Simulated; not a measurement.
Start of a relaxation of (Sb,Bi)2Se3 alloy cell BiSb3Se6 (stibnite start):

```xyz
20
Lattice="0.0000 4.0359 0.0000 0.0000 0.0000 11.6879 12.3306 0.0000 0.0000" Properties=species:S:1:pos:R:3 pbc="T T T"
Sb     1.7302     3.0269     0.4452
Bi    10.6004     1.0090    11.2427
Sb     4.4351     1.0090     6.2892
Bi     7.8955     3.0269     5.3988
Sb     0.4169     1.0090     3.8522
Sb    11.9137     3.0269     7.8357
Sb     5.7484     3.0269     9.6962
Sb     6.5822     1.0090     1.9917
Se    11.6937     3.0269     1.4906
Se     0.6369     1.0090    10.1974
Se     6.8022     1.0090     7.3345
Se     5.5284     3.0269     4.3534
Se     2.5318     1.0090     2.2452
Se     9.7988     3.0269     9.4427
Se     3.6335     3.0269     8.0892
Se     8.6972     1.0090     3.5987
Se     7.7356     3.0269     0.6323
Se     4.5950     1.0090    11.0556
Se    10.7603     1.0090     6.4763
Se     1.5703     3.0269     5.2116
```

These are PBE+D3(BJ) (plane waves to 420 eV, PAW) values and carry that method's errors. Spin–orbit coupling is left out. Its k-point mesh 6×2×2, Fermi–Dirac width 0.01 eV.

Held fixed: nothing of the cell; free forces relaxed under 0.03 eV/Å.

What does it relax into, and how much energy is released?

The energy falls by 0.609 eV, and the end has space group Pmn2_1, which the start had and the run cannot lower.

```xyz
20
Lattice="0.0000 4.0190 0.0000 0.0000 0.0000 11.3306 11.7500 0.0000 0.0000" Properties=species:S:1:pos:R:3 pbc="T T T"
Sb     1.7714     3.0143     0.4386
Bi     9.8856     1.0048    10.9320
Sb     4.1036     1.0048     6.1039
Bi     7.7394     3.0143     5.2667
Sb     0.2584     1.0048     3.7601
Sb    11.4960     3.0143     7.6714
Sb     5.6166     3.0143     9.4254
Sb     6.1290     1.0048     2.0061
Se    11.1198     3.0143     1.5251
Se     0.6431     1.0048     9.7882
Se     6.5051     1.0048     7.1903
Se     5.2319     3.0143     4.1229
Se     2.5334     1.0048     2.2169
Se     9.1498     3.0143     9.0161
Se     3.3416     3.0143     7.8822
Se     8.4752     1.0048     3.3509
Se     7.3443     3.0143     0.5807
Se     4.3480     1.0048    10.7237
Se    10.2806     1.0048     6.2460
Se     1.5270     3.0143     5.0584
```
